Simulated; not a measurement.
The parent structure is Cd in the hcp (Mg type) structure (space group P6_3/mmc, No. 194; a = 3.029 Å, c = 5.759 Å; relaxed with 0.1 eV smearing). Axes: x lies along a and z along c of the hexagonal cell.

Method: PBE, PAW, 420 eV (no SOC).

Strains are applied to the cell and any free atomic positions relax.

One change was made to it. Results:

```csv
quantity,base,after
energy relative to the base (free energy F),0 meV/atom,+2.5 meV/atom
largest internal atomic displacement,–,0.023 Å
```

Q: What was done to the base?
A) uniaxial strain ε_xx = +3.00 %
B) uniaxial strain ε_xx = −2.00 %
C) uniaxial strain ε_xx = −2.50 %
D) uniaxial strain ε_xx = +1.00 %

A: B, uniaxial strain ε_xx = −2.00 %. For comparison, the energy relative to the base in the other runs: uniaxial strain ε_xx = −2.50 % gives +4.0 meV/atom; uniaxial strain ε_xx = +3.00 % gives +4.1 meV/atom; uniaxial strain ε_xx = +1.00 % gives +0.5 meV/atom.

Whether these cells are dynamically stable was not tested.
